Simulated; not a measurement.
Band offsets of GaP less Ge at a (110) junction, both in the zinc blende type on the lattice of Ge, plain interfaces, from a 7/7 superlattice relaxed at PBE. Every level ran on that geometry; hybrids on coarser meshes.

Methods: PBE (plane waves to 420 eV, PAW); HSE06 (plane waves to 420 eV, PAW); HSE06 with spin-orbit coupling (plane waves to 420 eV, PAW). Geometries and values that name no level are of the first. Values not marked SOC have no spin–orbit coupling; PBE gaps are too small against experiment. Its k-point mesh 8×6×1, Fermi–Dirac width 0.01 eV. HSE06 ran on meshes of its own (5×4×5, 4×3×1, 4×3×4, 4×3×5); its edges and gaps are taken over the mesh and over extra points off it, mostly where PBE has its edges.

| level | valence offset (eV) | conduction offset (eV) | alignment |
|---|---|---|---|
| HSE06 | -0.80 | +0.43 | – |
| HSE06+SOC | -0.89 | +0.42 | type I |

Task: Why is there no PBE row?

Result: PBE closes the gap, or all but closes it, in a layer or in the superlattice, so band counts don't tell its edges and its line-up can't be trusted.
